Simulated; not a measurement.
A periodic model of molten Sn18O36: The frame is taken from the liquid, at a set temperature of 2300 K (mean kinetic temperature of the stretch 2349 K), run with the CHGNet potential and a short-range wall. O atoms were pushed apart under 1.9 Å during the dynamics, to hinder bonds among them. The volume is set by the preparation, not predicted. It is a model cell: composition and starting density were chosen by hand, and all elements were melted together. Levels lie close to the Fermi energy in this frame, and no moments were tried. The stretch lasted under a few ps.

```yaml
crystal:
  lattice:
    - [9.23250, 0.00000, 0.00000]
    - [0.00000, 9.23250, 0.00000]
    - [0.00000, 0.00000, 9.23250]
  atoms:
    - { symbol: Sn, position: [0.25645, 0.29601, 0.20149] }
    - { symbol: Sn, position: [0.60730, 0.65671, 0.79448] }
    - { symbol: Sn, position: [0.91744, 0.37883, 0.29864] }
    - { symbol: Sn, position: [0.61240, 0.46010, 0.13491] }
    - { symbol: Sn, position: [0.74363, 0.31138, 0.78259] }
    - { symbol: Sn, position: [0.43029, 0.94293, 0.13882] }
    - { symbol: Sn, position: [0.09251, 0.06918, 0.78329] }
    - { symbol: Sn, position: [0.38575, 0.07711, 0.50132] }
    - { symbol: Sn, position: [0.94466, 0.59078, 0.58087] }
    - { symbol: Sn, position: [0.85793, 0.73495, 0.05842] }
    - { symbol: Sn, position: [0.68970, 0.97112, 0.64592] }
    - { symbol: Sn, position: [0.19508, 0.71840, 0.32132] }
    - { symbol: Sn, position: [0.34545, 0.48567, 0.59696] }
    - { symbol: Sn, position: [0.56184, 0.75620, 0.44646] }
    - { symbol: Sn, position: [0.95159, 0.93384, 0.39725] }
    - { symbol: Sn, position: [0.83958, 0.09284, 0.08099] }
    - { symbol: Sn, position: [0.21446, 0.73821, 0.91472] }
    - { symbol: Sn, position: [0.43246, 0.17366, 0.89791] }
    - { symbol: O, position: [0.61128, 0.09916, 0.47413] }
    - { symbol: O, position: [0.12366, 0.50836, 0.66517] }
    - { symbol: O, position: [0.57860, 0.08382, 0.03855] }
    - { symbol: O, position: [0.46166, 0.92104, 0.35351] }
    - { symbol: O, position: [0.27362, 0.29078, 0.96697] }
    - { symbol: O, position: [0.15764, 0.01777, 0.47922] }
    - { symbol: O, position: [0.10342, 0.47973, 0.29518] }
    - { symbol: O, position: [0.54122, 0.53069, 0.58465] }
    - { symbol: O, position: [0.86748, 0.42279, 0.49566] }
    - { symbol: O, position: [0.58697, 0.42088, 0.89722] }
    - { symbol: O, position: [0.32407, 0.96298, 0.94953] }
    - { symbol: O, position: [0.40313, 0.49347, 0.21864] }
    - { symbol: O, position: [0.48866, 0.81681, 0.65893] }
    - { symbol: O, position: [0.78278, 0.78197, 0.50757] }
    - { symbol: O, position: [0.82326, 0.55672, 0.75691] }
    - { symbol: O, position: [0.59577, 0.14747, 0.74999] }
    - { symbol: O, position: [0.81092, 0.91520, 0.16495] }
    - { symbol: O, position: [0.33949, 0.11469, 0.23151] }
    - { symbol: O, position: [0.04464, 0.84282, 0.21024] }
    - { symbol: O, position: [0.39805, 0.60157, 0.84803] }
    - { symbol: O, position: [0.90750, 0.13049, 0.28967] }
    - { symbol: O, position: [0.90520, 0.98675, 0.62226] }
    - { symbol: O, position: [0.31632, 0.71387, 0.14918] }
    - { symbol: O, position: [0.07502, 0.83078, 0.77272] }
    - { symbol: O, position: [0.36200, 0.30581, 0.47055] }
    - { symbol: O, position: [0.03114, 0.74872, 0.49055] }
    - { symbol: O, position: [0.87987, 0.18240, 0.71338] }
    - { symbol: O, position: [0.73885, 0.31285, 0.21721] }
    - { symbol: O, position: [0.33125, 0.66670, 0.47441] }
    - { symbol: O, position: [0.59356, 0.67868, 0.07334] }
    - { symbol: O, position: [0.03059, 0.05128, 0.98105] }
    - { symbol: O, position: [0.31152, 0.06670, 0.70782] }
    - { symbol: O, position: [0.81464, 0.55860, 0.20500] }
    - { symbol: O, position: [0.86134, 0.31910, 0.98090] }
    - { symbol: O, position: [0.06827, 0.65254, 0.01822] }
    - { symbol: O, position: [0.75455, 0.82794, 0.85324] }
```

Method: PBE, scalar-relativistic without spin-orbit coupling (plane waves to 420 eV, PAW). Sampling: the zone centre alone; Fermi-Dirac width 0.1 eV; no spin polarisation. One k-point is coarse where levels lie close to the Fermi energy, as here: forces can move by some tenths of an eV/Å on a denser mesh.

**Question.** What static pressure (without the ions' kinetic part) does the frame have on this sampling and cutoff?

**Answer.** 1.24 GPa

**Question.** Give the DFT forces beside those of the CHGNet potential, and the mean absolute difference of the components.

**Answer.** 
```csv
atom,Fx,Fy,Fz,Fx CHGNet,Fy CHGNet,Fz CHGNet
Sn1,0.28,5.22,-0.25,0.48,5.48,-0.33
Sn2,-0.24,-0.33,1.06,-0.26,-0.49,0.86
Sn3,-0.29,-0.28,-0.27,0.14,-0.35,-0.69
Sn4,-1.14,2.59,-0.93,-1.03,2.37,-1.17
Sn5,0.01,4.29,1.93,0.03,4.50,2.45
Sn6,0.40,-1.87,-1.33,0.36,-2.16,-1.27
Sn7,-0.55,-2.14,-2.49,-0.87,-2.13,-2.43
Sn8,-1.60,2.10,-0.98,-1.43,2.03,-0.84
Sn9,-0.12,-0.22,2.94,-0.39,-0.03,2.62
Sn10,0.27,-1.71,-0.29,0.08,-1.28,-0.42
Sn11,0.14,0.16,1.09,-0.14,0.02,0.62
Sn12,-2.39,-1.03,-0.35,-2.40,-1.14,-0.07
Sn13,-4.98,-0.48,0.88,-4.45,-0.68,1.20
Sn14,-0.78,-3.35,1.30,-0.48,-3.57,1.44
Sn15,1.19,1.49,0.08,1.05,1.41,0.53
Sn16,-0.06,5.64,-1.85,0.16,5.91,-2.22
Sn17,3.62,1.02,-2.14,3.39,1.11,-1.93
Sn18,0.06,-1.57,-1.28,-0.02,-1.13,-1.32
O19,-0.02,-1.14,1.52,-0.11,-1.14,1.58
O20,2.50,-0.68,0.21,2.55,-0.50,0.15
O21,0.51,-0.17,0.80,0.62,-0.15,0.85
O22,-0.34,-1.51,-0.70,-0.54,-1.15,-0.80
O23,-0.68,0.31,1.01,-0.56,0.23,1.46
O24,0.60,0.05,-0.55,0.34,-0.18,-0.55
O25,2.05,-0.78,-0.50,2.08,-0.42,-0.47
O26,4.59,1.36,0.62,4.37,1.57,0.63
O27,-1.28,-1.62,-0.13,-1.42,-1.85,0.06
O28,0.06,-0.87,0.37,0.19,-0.96,0.46
O29,0.18,-0.87,0.58,0.19,-0.96,0.84
O30,0.86,-3.18,-0.38,0.42,-3.39,-0.32
O31,3.03,1.38,-0.78,3.08,1.27,-0.63
O32,-2.99,0.35,-0.92,-2.88,0.14,-0.69
O33,-1.89,-0.70,0.63,-1.82,-0.94,0.72
O34,-0.36,0.58,0.65,-0.55,0.38,0.65
O35,-2.61,-3.18,1.57,-2.54,-3.48,1.71
O36,0.15,-0.92,1.32,0.15,-1.24,1.03
O37,0.97,-0.34,2.14,0.91,-0.58,2.04
O38,-2.09,0.82,-0.65,-2.31,1.09,-0.81
O39,1.44,1.07,0.58,1.10,0.98,0.78
O40,0.31,-0.38,-1.21,1.30,-0.88,-1.54
O41,1.09,2.57,-1.54,1.26,2.95,-1.67
O42,1.17,1.11,0.47,1.46,1.01,0.55
O43,-0.74,-0.81,-0.13,-0.86,-0.94,-0.33
O44,2.85,1.14,-2.38,3.17,1.42,-2.59
O45,3.42,-1.12,-0.29,2.92,-0.55,-0.42
O46,-2.85,-2.82,-0.39,-2.87,-2.55,0.01
O47,0.77,0.69,-0.75,0.32,0.98,-0.78
O48,1.68,0.34,-0.93,1.73,0.20,-1.14
O49,-0.55,0.15,0.99,-0.72,0.32,0.88
O50,-0.33,1.65,1.48,-0.09,1.48,1.05
O51,0.33,2.12,-0.69,0.22,1.85,-0.75
O52,-0.58,-2.11,-0.26,-0.56,-1.86,-0.20
O53,-4.04,-1.77,1.44,-3.81,-1.80,1.18
O54,-1.05,-0.25,-0.31,-0.96,-0.24,0.01
```
(forces in eV/Å)
Mean absolute difference 0.194 eV/Å against an r.m.s. DFT component of 1.64 eV/Å.
